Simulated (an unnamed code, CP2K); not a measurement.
A CP2K input for a self-consistent single point of BaS₃ (P1, 8 atoms in the cell) (DFT PBEsol, GPW, DZVP-MOLOPT-SR-GTH basis, GTH-PBE potentials (GTH_POTENTIALS)):

```
&GLOBAL
  PROJECT scf
  RUN_TYPE ENERGY_FORCE
  PRINT_LEVEL MEDIUM
&END GLOBAL
&FORCE_EVAL
  METHOD Quickstep
  STRESS_TENSOR ANALYTICAL
  &DFT
    BASIS_SET_FILE_NAME BASIS_MOLOPT
    POTENTIAL_FILE_NAME GTH_POTENTIALS
    &QS
      METHOD GPW
      EPS_DEFAULT 1E-10
    &END QS
    &MGRID
      CUTOFF 500
      REL_CUTOFF 50
      NGRIDS 5
    &END MGRID
    &SCF
      SCF_GUESS ATOMIC
      EPS_SCF 1E-6
      MAX_SCF 100
      ADDED_MOS 10
      &DIAGONALIZATION
        ALGORITHM STANDARD
      &END DIAGONALIZATION
      &MIXING
        METHOD BROYDEN_MIXING
        ALPHA 0.4
        NBUFFER 10
        BETA 1
      &END MIXING
      &SMEAR ON
        METHOD FERMI_DIRAC
        ELECTRONIC_TEMPERATURE [K] 580.23
      &END SMEAR
    &END SCF
    &KPOINTS
      SCHEME MONKHORST-PACK 3 3 5
    &END KPOINTS
    &XC
      &XC_FUNCTIONAL
        &PBE
          PARAMETRIZATION PBESOL
        &END PBE
      &END XC_FUNCTIONAL
    &END XC
    &PRINT
      &MO
        EIGENVALUES T
        OCCUPATION_NUMBERS T
        NDIGITS 8
        FILENAME mo
        &EACH
          QS_SCF 0
        &END EACH
        ADD_LAST NUMERIC
      &END MO
      &MULLIKEN ON
      &END MULLIKEN
    &END PRINT
  &END DFT
  &SUBSYS
    &CELL
      A 6.95196000 0.00000000 0.00000000
      B 0.00000000 6.95196000 0.00000000
      C 0.00000000 0.00000000 4.21601000
      PERIODIC XYZ
    &END CELL
    &COORD
      Ba       3.51089274     3.49055131     0.09420674
      Ba      -0.00689634     0.01865906    -0.05191173
      S        4.75949952     5.74754683     1.97584152
      S        5.73849538     2.18203949     2.22117536
      S        2.20071246     1.25005974     1.96545327
      S        1.24179386     4.69725167     2.26830613
      S        3.45563857    -0.01185309     0.86215718
      S       -0.04425618     3.48162499     3.31279731
    &END COORD
    &KIND Ba
      BASIS_SET DZVP-MOLOPT-SR-GTH-q10
      POTENTIAL GTH-PBE-q10
    &END KIND
    &KIND S
      BASIS_SET DZVP-MOLOPT-SR-GTH-q6
      POTENTIAL GTH-PBE-q6
    &END KIND
  &END SUBSYS
  &PRINT
    &FORCES ON
    &END FORCES
    &STRESS_TENSOR ON
    &END STRESS_TENSOR
  &END PRINT
&END FORCE_EVAL
```

Task: Give the unnamed-code input for the same structure, mesh, smearing and functional.

Result: One input that does it (others would too):

Unnamed-code input:
```yaml
# BaS3
crystal:
  lattice:
    - [6.951960, 0.000000, 0.000000]
    - [0.000000, 6.951960, 0.000000]
    - [0.000000, 0.000000, 4.216010]
  atoms:
    - { symbol: Ba, position: [0.505022, 0.502096, 0.022345] }
    - { symbol: Ba, position: [-0.000992, 0.002684, -0.012313] }
    - { symbol: S, position: [0.684627, 0.826752, 0.468652] }
    - { symbol: S, position: [0.825450, 0.313874, 0.526843] }
    - { symbol: S, position: [0.316560, 0.179814, 0.466188] }
    - { symbol: S, position: [0.178625, 0.675673, 0.538022] }
    - { symbol: S, position: [0.497074, -0.001705, 0.204496] }
    - { symbol: S, position: [-0.006366, 0.500812, 0.785766] }
kpoints:
  mp_grid: { grid: [3, 3, 5] }
hamiltonian:
  xc: pbesol
  pseudopotentials: { paw: { folder: ./paw }, kind: paw }
scf:
  occupations: { method: fermi_dirac, width: 0.05 }
output:
  forces: true
  eigenvalues: true
  stress: true
```

Basis settings and potentials, where a program has them, do not carry over. This input uses DFT, PBEsol, plane waves, PAW files made with PBE.

The starting cell comes from a database of computed structures (which also holds hypothetical and non-ambient phases and stackings), without a prior relaxation at this level. For this run, on top of that: atoms moved at random.
